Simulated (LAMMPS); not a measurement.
One boundary with several potentials: a symmetric tilt boundary about [001] in Al (fcc), boundary plane (13 6 0) of one grain on (13 -6 0) of the other, Σ205.

The levels:
- EAM-type AlCu.eam.alloy: classical force field (static), pair style eam/alloy, file AlCu.eam.alloy (LAMMPS); Cai and Ye, Phys Rev B, 54, 8398-8410 (1996)
- EAM-type Al_jnp.eam: classical force field (static), pair style eam, file Al_jnp.eam (LAMMPS); Jacobsen, Norskov and Puska, Phys Rev B, 35, 7423 (1987)
- EAM-type Al_mm.eam.fs: classical force field (static), pair style eam/fs, file Al_mm.eam.fs (LAMMPS)

| potential | energy | excess volume | lattice constant |
|---|---|---|---|
| EAM-type AlCu.eam.alloy | 0.468 J/m² | 0.37 Å | 4.050 Å |
| EAM-type Al_jnp.eam | 0.673 J/m² | 0.32 Å | 3.988 Å |
| EAM-type Al_mm.eam.fs | 0.555 J/m² | 0.46 Å | 4.045 Å |
